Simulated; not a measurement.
Consider a (001) superlattice of 7 double layers of AlSb and 3 of GaSb (both in the zinc blende type), in-plane lattice that of AlSb; the cell holds Al7Sb10Ga3.

These are PBE (plane waves to 420 eV, PAW) values and carry that method's errors. Spin–orbit coupling is left out; with elements this heavy it can move edges by tenths of an eV. Its k-point mesh 7×7×1, Fermi–Dirac width 0.01 eV.

Question: Predict its period and gap.

Answer: 
* **period**: 31.06 Å
* **in-plane lattice vector**: 4.404 Å
* **strain of bulk GaSb held on this lattice, in plane**: +0.20 %
* **PBE gap of the superlattice over the mesh and listed points off it**: 0.65 eV
